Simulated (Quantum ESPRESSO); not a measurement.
Quantum ESPRESSO is run on a (001) slab of V (cut from a parent of space group no. 229; 4 atoms in the cell), and the run fails. The aim is a self-consistent single point with DFT, PBE, plane waves, GBRV 1.5 ultrasoft (PBE) pseudopotentials.

Cell that was meant: a = 2.9824 Å, b = 2.9824 Å, c = 20.4736 Å, α = 90.00°, β = 90.00°, γ = 90.00°.

Part of the input:

```fortran
 degauss = 0.0036749
/
&ELECTRONS
 conv_th = 1.0d-10
 mixing_beta = 0.3
/
ATOMIC_SPECIES
```

Output (repeated stretches shortened):

```
     This program is part of the open-source Quantum ESPRESSO suite
     for quantum simulation of materials; please cite

 %%%%%%%%%%%%%%%%%%%%%%%%%%%%%%%%%%%%%%%%%%%%%%%%%%%%%%%%%%%%%%%%%%%%%%%%%%%%%%
     Error in routine  read_namelists (1):
      bad line in namelist &electrons: " conv_th = 1.0d-10" (error could be in the previous line)
 %%%%%%%%%%%%%%%%%%%%%%%%%%%%%%%%%%%%%%%%%%%%%%%%%%%%%%%%%%%%%%%%%%%%%%%%%%%%%%

     stopping ...
```

Read the log: what does the program object to, and what is the fix?

The fault is a keyword that the program does not know. The program does not know a key of this name. To fix it, use the program's own name for the key. The program stopped before any SCF iteration.

The sound input it was made from differs as follows (other fixes are possible):
```diff
- conv_th = 1.0d-10
+ conv_thr = 1.0d-10
```

With that input, the run converged in 39 iterations: free energy E − TS -7892.3312 eV; Fermi level (on the code's own zero) 2.46 eV; pressure averaged over the cell with its vacuum -3.34 GPa; largest force (vector length) 1.032 eV/Å (DFT, PBE, plane waves, GBRV 1.5 ultrasoft (PBE) pseudopotentials).

On the sound input: the starting cell comes from a database of computed structures (which also holds hypothetical and non-ambient phases and stackings), without a prior relaxation at this level. The slab is cut from that crystal, and its faces are unrelaxed. Its atoms were displaced at random. Spin polarisation is off. Forces in this geometry exceed 1 eV/Å. Without a gap this mesh is coarse (it stands for a supercell whose shortest in-plane vector is 18 Å).
